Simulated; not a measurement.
# WSi2: response to strain

Take WSi2 (space group I4/mmm, No. 139; relaxed with 0.1 eV smearing) as the base.

```
WSi2
1.0
   -1.61446     1.61446     3.93486
    1.61446    -1.61446     3.93486
    1.61446     1.61446    -3.93486
W Si
1 2
Direct
  0.00000   0.00000   0.00000
  0.33452   0.33452   0.00000
  0.66548   0.66548   0.00000
```

Cartesian axes are those of the cell as printed.

Strains are applied to the cell and any free atomic positions relax.

The values are results of PBE, no SOC, not measurements.

Candidates:
(a) isotropic strain +2.24 %
(b) uniaxial strain ε_xx = +2.78 %
(c) strain tensor (xx, yy, zz, yz, xz, xy) = (+0.78, −2.60, +2.67, +1.00, −0.63, −1.19) %
(d) isotropic strain −5.62 %

Notes on the quantities. energy relative to the base: free energy F.

Task: Order them by energy relative to the base, highest first.

Result: (d) isotropic strain −5.62 % (+0.322 eV/atom), (a) isotropic strain +2.24 % (+39 meV/atom), (c) strain tensor (xx, yy, zz, yz, xz, xy) = (+0.78, −2.60, +2.67, +1.00, −0.63, −1.19) % (+31 meV/atom), (b) uniaxial strain ε_xx = +2.78 % (+13 meV/atom)

Stability against distortions was not tested. All final runs are without spin polarisation.
